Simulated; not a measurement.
# How far PBE and r2SCAN part for AgBr

Take AgBr in the rock salt structure (space group Fm-3m, No. 225; a = 5.8409 Å) as the base.

(Cell as relaxed with PBE.)

Levels (PAW): PBE (420 eV, no spin-orbit coupling); r2SCAN (500 eV, scalar-relativistic without spin-orbit coupling).

Each level relaxes its own structure.

| quantity | PBE | r2SCAN |
|---|---|---|
| volume per atom | 24.91 Å³ | [?] |
| lattice parameter a | 5.841 Å | [?] |
| band gap | 0.69 eV | [?] |
| gap character | indirect, L → Γ | [?] |
| electron mass | 0.19 mₑ | [?] |

### Question
What does r2SCAN give?

### Answer

- volume per atom, r2SCAN: 24.20 Å³
- lattice parameter a, r2SCAN: 5.785 Å
- band gap, r2SCAN: 1.29 eV
- gap character, r2SCAN: indirect, L → Γ
- electron mass, r2SCAN: 0.22 mₑ

PBE's volume per atom lies 0.71 Å³ above r2SCAN's (2.9 %); PBE's lattice parameter a lies 0.056 Å above r2SCAN's (1.0 %); PBE's band gap lies 0.60 eV below r2SCAN's; the two agree on the gap character. Neither level is exact; r2SCAN is the comparison here, not a measurement.

Effective masses come from finite differences of ±0.01 Å⁻¹. Stability against distortions was not tested.
